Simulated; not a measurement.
Electronic density of states of amorphous Al₂₈O₄₃Mg, density 3.10 g/cm³, on a 2×2×2 Γ-centred mesh with a Gaussian width of 0.1 eV; energies count from the Fermi level, whose place inside the gap is arbitrary. Cell and mesh are small, so fine structure isn't converged. The numbers are results of PBE, scalar-relativistic without spin-orbit coupling (plane waves to 420 eV, PAW), not measurements. Sampling: a 2×2×2 Γ-centred mesh; Fermi-Dirac width 0.02 eV; no spin polarisation. At PBE the levels at the filled edge of the gap are localised (band-tail or defect states), and the nearest spread-out levels lie 3.9 eV apart at the zone centre.

It comes from a melt-quench run on a machine-learned potential (CHGNet), relaxed afterwards by DFT. O atoms were pushed apart under 1.9 Å during the dynamics, to hinder bonds among them. The hot cell started wider than the set density and was brought back towards it in steps. It is the lowest in DFT energy of 2 quenches. It is a model cell: composition and starting density were chosen by hand, and all elements were melted together. No dispersion term was used. Its density started from a set value of 3.10 and ended at 3.10 g/cm³. The quench (nominally 280 K/ps over its main leg) was far faster than any real one, so the model tends to hold more defects than a real film. A cell of this size samples the disorder only roughly. The volume was held where the preparation left it, at a PBE pressure of 0.3 GPa. Stress components on the final sampling reach 2.8 GPa. Cycles of charging lowered its energy after that relaxation.

(E - EF (eV), states/(eV atom)): (-12.00, 0.00); (-11.90, 0.00); (-11.80, 0.00); (-11.70, 0.00); (-11.60, 0.00); (-11.50, 0.00); (-11.40, 0.00); (-11.30, 0.00); (-11.20, 0.00); (-11.10, 0.00); (-11.00, 0.00); (-10.90, 0.00); (-10.80, 0.00); (-10.70, 0.00); (-10.60, 0.00); (-10.50, 0.00); (-10.40, 0.00); (-10.30, 0.00); (-10.20, 0.00); (-10.10, 0.00); (-10.00, 0.00); (-9.90, 0.00); (-9.80, 0.00); (-9.70, 0.00); (-9.60, 0.00); (-9.50, 0.00); (-9.40, 0.00); (-9.30, 0.00); (-9.20, 0.00); (-9.10, 0.00); (-9.00, 0.00); (-8.90, 0.00); (-8.80, 0.01); (-8.70, 0.07); (-8.60, 0.17); (-8.50, 0.21); (-8.40, 0.22); (-8.30, 0.23); (-8.20, 0.28); (-8.10, 0.35); (-8.00, 0.40); (-7.90, 0.36); (-7.80, 0.36); (-7.70, 0.36); (-7.60, 0.32); (-7.50, 0.32); (-7.40, 0.34); (-7.30, 0.36); (-7.20, 0.40); (-7.10, 0.44); (-7.00, 0.40); (-6.90, 0.39); (-6.80, 0.45); (-6.70, 0.45); (-6.60, 0.46); (-6.50, 0.47); (-6.40, 0.51); (-6.30, 0.55); (-6.20, 0.58); (-6.10, 0.57); (-6.00, 0.56); (-5.90, 0.58); (-5.80, 0.60); (-5.70, 0.56); (-5.60, 0.53); (-5.50, 0.55); (-5.40, 0.56); (-5.30, 0.56); (-5.20, 0.61); (-5.10, 0.62); (-5.00, 0.56); (-4.90, 0.57); (-4.80, 0.63); (-4.70, 0.62); (-4.60, 0.65); (-4.50, 0.68); (-4.40, 0.71); (-4.30, 0.71); (-4.20, 0.69); (-4.10, 0.74); (-4.00, 0.75); (-3.90, 0.72); (-3.80, 0.71); (-3.70, 0.68); (-3.60, 0.68); (-3.50, 0.74); (-3.40, 0.75); (-3.30, 0.70); (-3.20, 0.69); (-3.10, 0.67); (-3.00, 0.60); (-2.90, 0.58); (-2.80, 0.57); (-2.70, 0.57); (-2.60, 0.54); (-2.50, 0.51); (-2.40, 0.52); (-2.30, 0.51); (-2.20, 0.44); (-2.10, 0.37); (-2.00, 0.31); (-1.90, 0.34); (-1.80, 0.25); (-1.70, 0.17); (-1.60, 0.13); (-1.50, 0.03); (-1.40, 0.00); (-1.30, 0.00); (-1.20, 0.00); (-1.10, 0.00); (-1.00, 0.00); (-0.90, 0.00); (-0.80, 0.00); (-0.70, 0.00); (-0.60, 0.00); (-0.50, 0.00); (-0.40, 0.00); (-0.30, 0.00); (-0.20, 0.00); (-0.10, 0.00); (0.00, 0.00); (0.10, 0.00); (0.20, 0.00); (0.30, 0.00); (0.40, 0.00); (0.50, 0.00); (0.60, 0.00); (0.70, 0.00); (0.80, 0.00); (0.90, 0.00); (1.00, 0.00); (1.10, 0.00); (1.20, 0.00); (1.30, 0.00); (1.40, 0.00); (1.50, 0.01); (1.60, 0.02); (1.70, 0.01); (1.80, 0.00); (1.90, 0.00); (2.00, 0.00); (2.10, 0.00); (2.20, 0.00); (2.30, 0.02); (2.40, 0.05); (2.50, 0.04); (2.60, 0.05); (2.70, 0.03); (2.80, 0.02); (2.90, 0.05); (3.00, 0.08); (3.10, 0.08); (3.20, 0.08); (3.30, 0.07); (3.40, 0.06); (3.50, 0.07); (3.60, 0.06); (3.70, 0.05); (3.80, 0.07); (3.90, 0.11); (4.00, 0.15); (4.10, 0.19); (4.20, 0.21); (4.30, 0.18); (4.40, 0.19); (4.50, 0.17); (4.60, 0.19); (4.70, 0.25); (4.80, 0.26); (4.90, 0.26); (5.00, 0.20); (5.10, 0.19); (5.20, 0.26); (5.30, 0.29); (5.40, 0.25); (5.50, 0.29); (5.60, 0.30); (5.70, 0.27); (5.80, 0.24); (5.90, 0.26); (6.00, 0.30); (6.10, 0.30); (6.20, 0.32); (6.30, 0.35); (6.40, 0.41)

The level gap on this mesh is 3.23 eV; the broadening fills part of it in the curve.
